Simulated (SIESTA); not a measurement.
## Input and output of a self-consistent single point for Os (P-1, 2 atoms in the cell) (SIESTA)

Method of the run: GGA PBE, numerical atomic orbitals TZP, PseudoDojo PBE standard norm-conserving potentials (rewritten from UPF to PSML) (SIESTA).

Input as run:

```
# files in the folder: Os.psml (PseudoDojo PBE standard)
SystemName  Os
SystemLabel os

NumberOfAtoms                2
NumberOfSpecies              1
%block ChemicalSpeciesLabel
  1 76 Os
%endblock ChemicalSpeciesLabel
LatticeConstant              2.746130 Ang
%block LatticeVectors
     1.000000000    0.000000000    0.000000000
    -0.500000000    0.866025279    0.000000000
     0.000000000    0.000000000    1.575420683
%endblock LatticeVectors
AtomicCoordinatesFormat      Ang
%block AtomicCoordinatesAndAtomicSpecies
    -0.006177419    1.570306429    1.096317238  1
     1.379242419    0.807911571    3.229992762  1
%endblock AtomicCoordinatesAndAtomicSpecies

XC.functional                GGA
XC.authors                   PBE
PAO.BasisSize                TZP
PAO.EnergyShift              0.01 Ry
MeshCutoff                   350 Ry
%block kgrid.MonkhorstPack
    9   0   0  0.0
    0   9   0  0.0
    0   0   5  0.0
%endblock kgrid.MonkhorstPack
OccupationFunction           FD
ElectronicTemperature        1160.45 K

MaxSCFIterations             150
SCF.Mixer.Method             Broyden
SCF.Mixer.Weight             0.25
SCF.Mixer.History            8
SCF.DM.Tolerance             1.0E-04
Diag.ParallelOverK           true
WriteForces                  true
```

Output (repeated stretches shortened):

```
reinit: Reading from file input.fdf

reinit: System Name: Os
reinit: System Label: os

coor:   Atomic-coordinates input format  =     Cartesian coordinates
coor:                                          (in Angstroms)

siesta: Atomic coordinates (Bohr) and species
siesta:     -0.01167   2.96745   2.07174  1        1
siesta:      2.60639   1.52673   6.10380  1        2

siesta: System type = bulk

initatomlists: Number of atoms, orbitals, and projectors:      2    50    64

siesta: ******************** Simulation parameters ****************************
redata: Spin configuration                          = none
redata: Time-Reversal Symmetry                      = T
redata: Number of Atomic Species                    =        1
redata: Mesh Cutoff                                 =   350.0000 Ry
redata: Net charge of the system                    =     0.0000 |e|
redata: Min. number of SCF Iter                     =        0
redata: Max. number of SCF Iter                     =      150
redata: SCF convergence failure will abort job
redata: SCF mix quantity                            = Hamiltonian
redata: Mix DM or H after convergence               =   F
redata: Recompute H after scf cycle                 =   F
redata: Mix DM in first SCF step                    =   T
redata: No kicks to SCF
redata: DM Mixing Weight for Kicks                  =     0.5000
redata: Require Harris convergence for SCF          =   F
redata: Harris energy tolerance for SCF             =     0.000100 eV
redata: Require DM convergence for SCF              =   T
redata: DM tolerance for SCF                        =     0.000100
redata: Require EDM convergence for SCF             =   F
redata: EDM tolerance for SCF                       =     0.001000 eV
redata: Require H convergence for SCF               =   T
redata: Hamiltonian tolerance for SCF               =     0.001000 eV
redata: Require (free) Energy convergence for SCF   =   F
redata: (free) Energy tolerance for SCF             =     0.000100 eV
redata: Using DFT-D3 dispersion                     =   F
redata: Using Saved Data (generic)                  =   F
redata: Method of Calculation                       = Diagonalization
redata: Electronic Temperature                      =  1160.4500 K
redata: Number of TDED substeps                     =        3
redata: Dynamics option                             = Single-point calculation
redata: Save all siesta data in one NC              =   F
redata: ***********************************************************************

%block SCF.Mixers
  Broyden
%endblock SCF.Mixers

%block SCF.Mixer.Broyden
  # Mixing method
  method broyden

  # Mixing options
  weight 0.2500
  weight.linear 0.2500
  weight.prime 0.2500
  history 8
%endblock SCF.Mixer.Broyden

DM_history_depth set to one: no extrapolation allowed by default for geometry relaxation
Size of DM history Fstack: 1
Total number of electrons:    32.000000
Total ionic charge:    32.000000

* ProcessorY, Blocksize:    1  51

* Orbital distribution balance (max,min):    50    50

 Kpoints in:          225 . Kpoints trimmed:          203

siesta: k-grid: Number of k-points = 203
siesta: k-points from Monkhorst-Pack grid
siesta: k-cutoff (effective) =    10.816 Ang
siesta: k-point supercell and displacements
siesta: k-grid:     9     0     0      0.000
siesta: k-grid:     0     9     0      0.000
siesta: k-grid:     0     0     5      0.000

diag: Algorithm                                     = D&C
diag: Parallel over k                               =   F
diag: Use parallel 2D distribution                  =   F
diag: Parallel block-size                           = 51
diag: Parallel distribution                         =     1 x     1
diag: Used triangular part                          = Lower
diag: Absolute tolerance                            =  0.100E-15
diag: Orthogonalization factor                      =  0.100E-05
diag: Memory factor                                 =  1.0000

superc: Internal auxiliary supercell:     7 x     7 x     5  =     245
superc: Number of atoms, orbitals, and projectors:    490  12250  15680

                        Single-point calculation

superc: Internal auxiliary supercell:     7 x     7 x     5  =     245
superc: Number of atoms, orbitals, and projectors:    490  12250  15680

outcell: Unit cell vectors (Ang):
        2.746130    0.000000    0.000000
       -1.373065    2.378218    0.000000
        0.000000    0.000000    4.326310

outcell: Cell vector modules (Ang)   :    2.746130    2.746130    4.326310
outcell: Cell angles (23,13,12) (deg):     90.0000     90.0000    120.0000
outcell: Cell volume (Ang**3)        :     28.2547
new_DM -- step:     1
Initializing Density Matrix...

Attempting to read DM from file... Failed...
DM filled with atomic data:

InitMesh: MESH = 30 x 30 x 50 = 45000
InitMesh: Mesh cutoff (required, used) =   350.000   369.153 Ry

stepf: Fermi-Dirac step function

        iscf     Eharris(eV)        E_KS(eV)     FreeEng(eV)     dDmax    Ef(eV) dHmax(eV)
   scf:    1    -5493.673024    -5503.574667    -5503.597867  1.767440 -1.276426  5.940244
   scf:    2    -5505.742435    -5504.730100    -5504.756911  0.229148 -1.889135  3.345780
   scf:    3    -5505.528946    -5505.260478    -5505.296233  0.241838 -2.636216  0.067247
   scf:    4    -5505.261817    -5505.261360    -5505.297129  0.006837 -2.612459  0.044131
   scf:    5    -5505.261419    -5505.261396    -5505.297186  0.002652 -2.620553  0.011931
   scf:    6    -5505.261420    -5505.261408    -5505.297216  0.001814 -2.624047  0.003731
   scf:    7    -5505.261408    -5505.261409    -5505.297220  0.000602 -2.624337  0.003716
   scf:    8    -5505.261410    -5505.261410    -5505.297220  0.000143 -2.624730  0.002919
   scf:    9    -5505.261411    -5505.261411    -5505.297221  0.000075 -2.625017  0.002163
   scf:   10    -5505.261410    -5505.261410    -5505.297221  0.000165 -2.625641  0.000215
   scf:   11    -5505.261411    -5505.261411    -5505.297221  0.000010 -2.625685  0.000165

SCF Convergence by DM+H criterion
max |DM_out - DM_in|         :     0.0000098222
max |H_out - H_in|      (eV) :     0.0001646548
SCF cycle converged after 11 iterations

Using DM_out to compute the final energy and forces

siesta: E_KS(eV) =            -5505.2614

siesta: E_KS - E_eggbox =     -5505.2614

siesta: Atomic forces (eV/Ang):
     1    0.129097    0.322030   -0.640812
     2   -0.129096   -0.322030    0.640812
   Tot    0.000000   -0.000000    0.000000
   Max    0.640812
   Res    0.420717    sqrt( Sum f_i^2 / 3N )
   Max    0.640812    constrained

Stress tensor Voigt[x,y,z,yz,xz,xy] (kbar):       -4.82        9.60      -51.87        1.48        0.80       -3.18
(Free)E + p*V (eV/cell)    -5505.0204
Target enthalpy (eV/cell)    -5505.2972

siesta: Program's energy decomposition (eV):
siesta: Ebs     =     -1051.628712
siesta: Eions   =      7372.852014
siesta: Ena     =      1099.090827
siesta: Ekin    =      1519.983752
siesta: Enl     =       305.291630
siesta: Eso     =         0.000000
siesta: Edftu   =         0.000000
siesta: DEna    =        65.126352
siesta: DUscf   =         1.635051
siesta: DUext   =         0.000000
siesta: Ex      =     -1051.135311
siesta: Ec      =       -72.401697
siesta: Exc     =     -1123.537008
siesta: Eharris =     -5505.261411
siesta: Etot    =     -5505.261411
siesta: FreeEng =     -5505.297221

siesta: Atomic forces (eV/Ang):
siesta:      1    0.129097    0.322030   -0.640812
siesta:      2   -0.129096   -0.322030    0.640812
siesta: ----------------------------------------
siesta:    Tot    0.000000   -0.000000    0.000000

siesta: Stress tensor (static) (eV/Ang**3):
siesta:    -0.003008   -0.001987    0.000501
siesta:    -0.001987    0.005991    0.000925
siesta:     0.000501    0.000925   -0.032372

siesta: Cell volume =         28.254680 Ang**3

siesta: Pressure (static):
siesta:                Solid            Molecule  Units
siesta:           0.00010670         -0.00007755  Ry/Bohr**3
siesta:           0.00979635         -0.00712057  eV/Ang**3
siesta:          15.69548717        -11.40840663  kBar
```

The run converged in 11 iterations.

The starting cell comes from a database of computed structures (which also holds hypothetical and non-ambient phases and stackings), without a prior relaxation at this level. Its atoms were displaced at random from the sites of space group no. 194. Spin polarisation is off. Values carry the incompleteness of an atom-centred basis.
